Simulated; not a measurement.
H interstitial (silicon host)

Computed with PBE, PAW (plane waves to 420 eV). The supercell holds 64 host sites (2×2×2 repeats of the unit cell), with a 2×2×2 shifted k-point sampling for the final energies. Site at the start: void with 6Si nearest. Finite-size correction: monopole term and site-potential alignment. Dielectric constants: PBE linear response of the host. Host gap at this level: 0.61 eV. Finite-size and sampling errors can reach tenths of an eV here. Levels are measured in PBE's own, too narrow, gap. Spin–orbit coupling is left out. Each state is the lowest found from its start.

Formation energies E_f are given with the Fermi level at the valence-band maximum. Chemical conditions: host crystal and elements as references (Δμ(H) = 0.00 eV; H taken from its element, since no compound that bounds it was computed at this level; only phases computed here count, gases as isolated molecules at 0 K). Reference phases: H: H2 molecule in a box.

The name describes the start; the neighbours show where the added atom ended.

```csv
charge,moment (μB),point group,largest move off a lattice site (Å),neighbours of the added atom at the end (Å),image correction with alignment (eV),"E_f, host crystal and elements as references (eV)"
+1,not spin-polarised,near D3d,0.41,"Si 1.60, Si 1.60",0.15,1.06
0†,fractional,–,0.44,"Si 1.62, Si 1.62",0.00,1.57
−1†,not spin-polarised,–,0.46,"Si 1.64, Si 1.64",0.08,–
```

† Not settled in this cell, so no level is given: charge 0: fractional moment, carriers not clearly localised; charge −1: carriers not clearly localised, level within 0.1 eV of a band edge or past it.

Point groups are those of the whole cell at tolerances of 0.03 and 0.1 Å ("near" where only the looser one holds); none is given for unsettled states.

No other site or start that was run ended lower by more than 0.1 eV.

Flagged in the runs: a doubtful potential alignment, a strain field that reaches the edge of the cell.
